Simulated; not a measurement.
Structure of silicon, N interstitial (periodic cell): The frame is taken from a snapshot of dynamics held at 300 K (mean kinetic temperature of the stretch 326 K), run with the CHGNet potential and a short-range wall. The name is that of the starting crystal, which the dynamics can distort; the cell is held at a set size, which can lie a per cent or two off the relaxed lattice, and any defect was built in by hand and is neutral. The stretch lasted under a few ps.

```
CELL_PARAMETERS angstrom
     11.10193     0.00000     0.00000
      0.00000    11.10193     0.00000
      0.00000     0.00000    11.10193
ATOMIC_POSITIONS crystal
  Si 0.96999 0.98759 0.22557
  Si 0.13257 0.36821 0.12212
  Si 0.00316 0.25362 0.99093
  Si 0.10877 0.12076 0.36669
  Si 0.24614 0.99500 0.98445
  Si 0.36083 0.37439 0.37974
  Si 0.25411 0.24501 0.24834
  Si 0.36338 0.12190 0.11438
  Si 0.01007 0.99672 0.74763
  Si 0.11544 0.36332 0.61830
  Si 0.00456 0.25237 0.48497
  Si 0.12926 0.12462 0.86688
  Si 0.25336 0.00887 0.49890
  Si 0.38493 0.37723 0.88909
  Si 0.27199 0.25892 0.75211
  Si 0.38112 0.11989 0.63014
  Si 0.00435 0.49871 0.24979
  Si 0.12773 0.87699 0.12163
  Si 0.95734 0.77647 0.02348
  Si 0.13429 0.62411 0.37367
  Si 0.24560 0.49982 0.99601
  Si 0.37664 0.88688 0.36338
  Si 0.25083 0.76084 0.24246
  Si 0.37497 0.61957 0.11844
  Si 0.00171 0.49986 0.75344
  Si 0.12511 0.86344 0.61630
  Si 0.00005 0.74550 0.49702
  Si 0.14040 0.60961 0.85008
  Si 0.23767 0.49372 0.50016
  Si 0.38820 0.86343 0.87865
  Si 0.24750 0.74084 0.74655
  Si 0.37206 0.62198 0.61716
  Si 0.51329 0.02155 0.23233
  Si 0.61491 0.38067 0.13660
  Si 0.50484 0.24988 0.01017
  Si 0.63354 0.12633 0.37286
  Si 0.76109 0.99271 0.01660
  Si 0.87604 0.38702 0.37762
  Si 0.76031 0.26114 0.26551
  Si 0.87266 0.14010 0.11562
  Si 0.50226 0.99598 0.76029
  Si 0.61042 0.37039 0.63857
  Si 0.50482 0.24099 0.50350
  Si 0.61796 0.13265 0.87143
  Si 0.76570 0.99890 0.50429
  Si 0.88117 0.38082 0.88797
  Si 0.74126 0.26766 0.75723
  Si 0.88665 0.13569 0.63494
  Si 0.48297 0.49512 0.26460
  Si 0.62691 0.87111 0.13217
  Si 0.50611 0.73957 0.00847
  Si 0.60889 0.63236 0.38551
  Si 0.76368 0.49433 0.01628
  Si 0.86790 0.86953 0.36930
  Si 0.73910 0.73848 0.26044
  Si 0.87837 0.62339 0.13304
  Si 0.50332 0.50326 0.75723
  Si 0.63289 0.86850 0.62029
  Si 0.49088 0.76815 0.49657
  Si 0.63106 0.62326 0.88887
  Si 0.75474 0.49718 0.51177
  Si 0.87003 0.87422 0.85351
  Si 0.74624 0.73942 0.74151
  Si 0.88216 0.61808 0.62988
  N  0.88414 0.90483 0.09537
```

All values below come from PBE, scalar-relativistic without spin-orbit coupling (plane waves to 420 eV, PAW). Sampling: a 2×2×2 Γ-centred mesh; Fermi-Dirac width 0.02 eV; collinear spin, started from a total moment of 1 μB (the moments died out).

What static pressure (without the ions' kinetic part) does the frame have on this sampling and cutoff?

-2.46 GPa

Which atoms bear the largest forces, and how large is the r.m.s. force component?

Si31 (2.07 eV/Å along [0.64, 0.70, -0.30]), Si47 (2.07 eV/Å along [0.73, -0.65, 0.22]), Si39 (2.06 eV/Å along [-0.48, -0.16, -0.86]), Si19 (1.93 eV/Å along [0.44, 0.89, -0.09]), Si10 (1.92 eV/Å along [0.67, 0.37, 0.64]), Si42 (1.90 eV/Å along [0.45, 0.38, -0.80]), Si33 (1.86 eV/Å along [-0.59, -0.69, 0.42]), Si40 (1.75 eV/Å along [-0.28, 0.71, 0.64]). The r.m.s. component is 0.71 eV/Å.
